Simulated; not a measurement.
Results of PBE0 (PAW) for ZrO2 (Pca2₁, No. 29).

Run with plane-wave cutoff 500 eV, 4×4×4 k mesh, gaussian smearing 0.02 eV, scalar-relativistic PAW data made under PBE.

Cell (relaxed with r²SCAN):

```cif
data_O8Zr4
_chemical_formula_sum 'Zr4 O8'
_space_group_name_H-M_alt 'P 1'
_space_group_IT_number 1
_cell_length_a 5.28668
_cell_length_b 5.07272
_cell_length_c 5.09824
_cell_angle_alpha 90.000
_cell_angle_beta 90.000
_cell_angle_gamma 90.000
loop_
_space_group_symop_operation_xyz
  'x, y, z'
loop_
_atom_site_label
_atom_site_type_symbol
_atom_site_fract_x
_atom_site_fract_y
_atom_site_fract_z
_atom_site_occupancy
Zr1 Zr 0.03058 0.73354 0.74881 1
Zr2 Zr 0.96942 0.26646 0.24881 1
Zr3 Zr 0.46942 0.73354 0.24881 1
Zr4 Zr 0.53058 0.26646 0.74881 1
O1 O 0.22943 0.46364 0.50004 1
O2 O 0.77057 0.53636 0.00004 1
O3 O 0.27057 0.46364 0.00004 1
O4 O 0.72943 0.53636 0.50004 1
O5 O 0.36586 0.93226 0.60716 1
O6 O 0.63414 0.06774 0.10716 1
O7 O 0.13414 0.93226 0.10716 1
O8 O 0.86586 0.06774 0.60716 1
```

Q: Predict the band gap.

A: 
- band gap = 6.28 eV (on the SCF k mesh)

Note: cell and atoms aren't relaxed at this level (largest force component 0.06 eV/Å, pressure -2.6 GPa).

Spin–orbit coupling is not included.

Computing time: roughly 7 core-minutes.

The program is a code for electronic structure.
